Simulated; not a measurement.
## A computed series for CdIn2Te4: response to strain

The reference is CdIn2Te4 (space group I-4, No. 82).

```
CdIn2Te4
1.0
   -3.11691     3.11691     6.20999
    3.11691    -3.11691     6.20999
    3.11691     3.11691    -6.20999
Cd In Te
1 2 4
Direct
  0.00000   0.00000   0.00000
  0.50000   0.50000   0.00000
  0.75000   0.25000   0.50000
  0.36157   0.41904   0.50245
  0.58096   0.08341   0.94253
  0.91659   0.85912   0.49755
  0.14088   0.63843   0.05747
```

Strains are applied to the cell and any free atomic positions relax.

The values are results of an electronic-structure code, PBEsol, PAW, cutoff 420 eV, no SOC, not measurements.

Notes on the quantities. pressure: mean of the normal stresses, compression positive.

```csv
isotropic strain (%),pressure (GPa)
0,0.0
0.75,?
1.5,-1.0
2.25,-1.4
3,-1.8
```

Problem. Fit P = P₀ − Bδ + Cδ² with δ = (1 + ε)³ − 1 to the rows shown and predict the withheld row.

Solution. Least squares on the printed values gives P₀ = 0.0 GPa, B = 23.8 GPa (at held cell shape), C = 48.2 GPa (largest residual 0.0 GPa); this predicts -0.5 GPa, and the run gives -0.6 GPa, in agreement.

Stability against distortions was not tested.
